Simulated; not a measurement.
## Antifluorite K₂Se

Calculation: dielectric-dependent PBEsol hybrid (PAW).

Numerical settings: plane-wave cutoff 460 eV, 6×6×6 k mesh, Fermi–Dirac smearing 0.01 eV, scalar-relativistic PAW data made under PBE.

Cell (measured lattice):

Space group Fm-3m (No. 225); a = b = c = 7.6760 Å, α = β = γ = 90.00°

```
atom  site  symmetry       x       y       z
----  ----  --------  ------  ------  ------
K       8c      -43m  0.2500  0.2500  0.2500
Se      4a      m-3m  0.0000  0.0000  0.0000
```
(The calculation used a cell of 3 atoms; values per cell refer to that cell.)

```yaml
band_gap: 3.90 eV (on the SCF k mesh) (indirect)
smallest_direct_gap_on_the_k_points_sampled: 4.02 eV
```

Note: cell and atoms aren't relaxed at this level (pressure -0.5 GPa).

Spin–orbit coupling is not included.

Static lattice: no zero-point or thermal effects.

It cost roughly 2.3 core-minutes of CPU time.

The program is a code for electronic structure.
